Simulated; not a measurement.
A structure of NiGe (0 1 0) on Si0.75Ge0.25, ordered (0 0 1), P on 2 of 2 substrate sites at each interface (film strained to the substrate, faces as cut) off equilibrium:

```xyz
46
Lattice="5.5326 0.0000 0.0200 0.0000 5.5328 0.0055 -1.2820 -1.8159 26.0486" Properties=species:S:1:pos:R:3 pbc="T T T"
Ge    -0.0150    -0.1086     4.9821
Si     2.7499     2.6629     4.9993
P      4.4215     1.1014     1.0231
P      1.4653     3.7083     0.9226
Ge     2.7560    -0.1172     2.2219
Si    -0.0235     2.6205     2.2574
Si     1.3778     1.3153     3.6191
Si     4.1255     4.0052     3.6198
Ge    -0.0504    -0.1056    10.5175
Si     2.7310     2.6459    10.5547
Si     4.1297     1.3175     6.3840
Si     1.3665     4.0118     6.3826
Ge     2.7445    -0.1046     7.7684
Si    -0.0222     2.6599     7.7568
Si     1.3558     1.3138     9.1517
Si     4.1115     3.9961     9.1640
Si     4.1144     1.2949    11.9512
Si     1.3135     3.9920    11.9013
Ge     2.6892    -0.1527    13.2833
Si    -0.0367     2.6552    13.2810
P      1.4915     1.4830    14.5738
P      3.9415     3.8043    14.6395
Ni     0.0811    -0.4130    18.0583
Ni     0.2302     1.5679    16.3224
Ni     2.9781     2.3410    16.0446
Ni     2.8166    -1.1684    18.0151
Ge     4.5948     2.8265    18.0332
Ge     1.1259     3.8691    16.3549
Ge     3.9811     0.0992    16.3263
Ge     1.8985     1.1181    18.0570
Ni     0.0693    -0.4184    21.5959
Ni     0.1838     1.6173    19.8222
Ni     2.9603     2.3420    19.8364
Ni     2.8171    -1.1491    21.6595
Ge    -0.9650     2.8266    21.6063
Ge     1.1816     3.8752    19.8462
Ge     3.9424     0.0455    19.8363
Ge     1.8396     1.1558    21.6322
Ni    -0.0825    -0.2563    25.1302
Ni     0.2279     1.6781    23.3670
Ni     2.9084     2.3390    23.5407
Ni     2.8016    -1.0550    24.9756
Ge    -0.9018     2.9929    25.1086
Ge     1.1187     3.9174    23.4288
Ge     3.9605     0.1848    23.3244
Ge     1.8417     1.0849    25.3122
```

Method: PBE (plane waves to 420 eV, PAW). Spin–orbit coupling is left out; the runs are not spin-polarised. Its k-point mesh 5×5×1, Fermi–Dirac width 0.05 eV.

Problem. What forces act on the atoms (eV/Å, in the order given), and what is the pressure?

Solution. 
| atom | Fx | Fy | Fz |
|---|---|---|---|
| Ge1 | -0.027 | -0.006 | 0.018 |
| Si2 | 0.027 | -0.087 | 0.098 |
| P3 | 0.139 | -0.023 | 0.173 |
| P4 | 0.044 | 0.548 | -0.404 |
| Ge5 | -0.185 | 0.126 | 0.290 |
| Si6 | -0.170 | -0.206 | 0.293 |
| Si7 | -0.014 | -0.107 | 0.086 |
| Si8 | 0.119 | 0.072 | 0.024 |
| Ge9 | 0.113 | -0.032 | -0.053 |
| Si10 | 0.000 | 0.011 | 0.041 |
| Si11 | 0.039 | -0.086 | 0.042 |
| Si12 | -0.053 | 0.045 | 0.000 |
| Ge13 | -0.030 | -0.015 | 0.002 |
| Si14 | 0.024 | 0.012 | 0.028 |
| Si15 | -0.075 | -0.088 | -0.027 |
| Si16 | 0.021 | 0.071 | -0.040 |
| Si17 | 0.022 | -0.173 | -0.073 |
| Si18 | -0.190 | 0.227 | -0.280 |
| Ge19 | -0.197 | -0.199 | -0.016 |
| Si20 | 0.277 | 0.216 | 0.218 |
| P21 | -0.193 | -0.341 | -0.336 |
| P22 | 0.232 | 0.078 | 0.058 |
| Ni23 | -0.074 | -0.191 | 0.527 |
| Ni24 | 0.092 | 0.151 | 0.501 |
| Ni25 | -0.237 | -0.022 | 0.125 |
| Ni26 | 0.219 | 0.101 | 0.243 |
| Ge27 | 0.175 | -0.030 | -0.132 |
| Ge28 | -0.217 | 0.354 | -0.264 |
| Ge29 | 0.377 | -0.233 | -0.108 |
| Ge30 | -0.196 | 0.142 | -0.171 |
| Ni31 | 0.086 | -0.156 | 0.011 |
| Ni32 | -0.061 | 0.113 | 0.056 |
| Ni33 | -0.063 | -0.155 | 0.006 |
| Ni34 | 0.022 | 0.210 | -0.180 |
| Ge35 | 0.179 | -0.039 | 0.020 |
| Ge36 | -0.120 | 0.078 | -0.113 |
| Ge37 | -0.157 | -0.002 | 0.114 |
| Ge38 | 0.222 | 0.067 | 0.039 |
| Ni39 | 0.037 | -0.397 | -0.494 |
| Ni40 | -0.257 | -0.012 | -0.186 |
| Ni41 | -0.010 | -0.028 | 0.007 |
| Ni42 | 0.103 | -0.081 | 0.141 |
| Ge43 | 0.190 | -0.088 | 0.052 |
| Ge44 | -0.362 | 0.333 | 0.039 |
| Ge45 | 0.065 | -0.194 | -0.151 |
| Ge46 | 0.064 | 0.033 | -0.226 |

Pressure: 0.28 GPa.
